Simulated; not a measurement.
## TlBr: energy against volume

TlBr (CsCl type, Pm-3m, 29.992 Å³/atom at rest, cube axes along x, y and z) under an equal strain ε along all three axes. PBEsol in a plane-wave DFT program (PAW, default set), 420 eV, 9×9×9 Γ-centred mesh, Fermi-Dirac smearing 0.05 eV; ions are relaxed within the symmetry of each cell.

Here V stands for volume and E for E less E0.

```csv
volume (Å³/atom),E less E0 (meV/atom),pressure (GPa)
27.373,?,?
28.229,9.84,1.91
28.663,5.41,1.37
29.102,2.34,0.87
29.545,0.56,0.42
29.992,0.00,0.00
30.444,0.57,-0.39
30.901,2.20,-0.75
31.362,4.83,-1.08
31.828,8.41,-1.38
```

The 9 complete rows are fitted with the third-order Birch-Murnaghan form, a cubic in V^(-2/3), E against V. With u = V^(-2/3) - 0.1036, the rows have u = 0.0042623, 0.0031707, 0.0020943, 0.0010351, -0.0000072, -0.0010351, -0.0020488, -0.0030464, -0.0040303. Least squares gives E = -0.002 - 3.7·u + 529387·u² + 3113332·u³. Residuals (row less fit): -0.001, 0.002, -0.001, -0.005, 0.002, 0.004, -0.001, -0.004, 0.002; standard error 0.004 (degrees of freedom: 5). Its minimum lies at u = 0.0000035, so V0 = (0.1036035)^(-3/2) = 29.99. There d²E/du² = 1059000 and d³E/du³ = 1.868e7, so B0 = (4/9) × 29.99^(-7/3) × 1059000 × 0.160218 = 27.0 GPa (the last factor turns the table's units into GPa).

Problem. What does the fit predict for E at V = 27.373, and how far is the calculated value from it?

Solution. u = 0.0064994, so E = -0.002 - 3.7 × 0.0064994 + 529387 × 0.0064994² + 3113332 × 0.0064994³ = 23.191 meV/atom. The calculation gives 23.17 meV/atom, 0.021 meV/atom below the prediction (0.1 % of the range of E in the table). The row lies outside the fitted rows, so this is an extrapolation. The fitted rows scatter only by rounding.

The primitive cell can neither tilt nor turn polar against its symmetry, as such crystals can under strain. Other structures, which can take over under pressure, weren't tried. Rows are the converged runs of the series near zero and its far end; series whose fitted rows scatter by over a few per cent of the range, as at a crossing or softening among them, aren't shown in this form.
